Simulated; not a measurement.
# A computed series for ZrO2: element substitutions

Take ZrO2 (space group P4_2/nmc, No. 137; a = 3.6011 Å, c = 5.2301 Å) as the base.

Each row replaces one element on all its sites; cell and atoms are relaxed.

All numbers come from plane-wave PAW DFT at the r2SCAN level (unnamed code 500 eV), without spin-orbit coupling, earlier PAW set.

Candidates:
(a) Zr → Sr
(b) Zr → Zn
(c) Zr → Hf

Base values:

| Quantity | Value |
|---|---|
| Volume per atom | 11.30 Å³ |

Question: Order them by volume per atom, lowest first.

Answer: (b) Zr → Zn (9.60 Å³), (c) Zr → Hf (11.10 Å³), (a) Zr → Sr (14.42 Å³)

The magnetic state is the one reached from the starting moments; the real material's order can differ, and small cells can't hold many antiferromagnetic ones. Stability against distortions was not tested. Spin-polarised in the final run: ZnO2; the other runs are not. SrO2 (to I4/mmm) and ZnO2 (to I4/mmm) changed symmetry on relaxing and left the parent's structure type. Both are hypothetical cells with evenly spaced chains of oxygen (O–O 1.94 Å in SrO2, 1.95 Å in ZnO2), not the real peroxides, which hold bonded O–O pairs. This is not the structure that ZrO2 has at room temperature and ambient pressure. This is not the structure that HfO2 has at room temperature and ambient pressure.
